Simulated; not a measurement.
Consider YN in the rock salt structure (space group Fm-3m, No. 225; a = 4.856 Å).

Level of theory: PBEsol (PAW, no spin-orbit coupling).

Before the change:

* **Smallest direct gap**: 0.45 eV

The change: every lattice vector is stretched by 1.50 %, atoms relaxed at fixed cell.

Task: What does the calculation give for the smallest direct gap after the change?

Result: The smallest direct gap rises by 0.12 eV to 0.57 eV.

Task: Estimate the effect on the electron mass.

Result: The electron mass (at X) rises from 0.085 mₑ to 0.10 mₑ across k and stays at 1.3 mₑ along k.

Task: What is the mean deformation potential ΔEg/Δln V of the fundamental gap, which is indirect (Γ to X)?

Result: The mean deformation potential ΔEg/Δln V of the indirect gap comes out as +1.8 eV; this gap rises from 0.08 eV to 0.16 eV.

Task: How does this affect the energy relative to the base?

Result: The energy rises by 15 meV/atom.

The stretched cell carries an imposed strain; the starting cell is relaxed. Masses are band curvatures over ±0.01 Å⁻¹ around the edge. Along k means along the line from Γ to the band edge. No phonon test of stability was made. A zero or small gap of YN can be the functional's error rather than a property of the material.
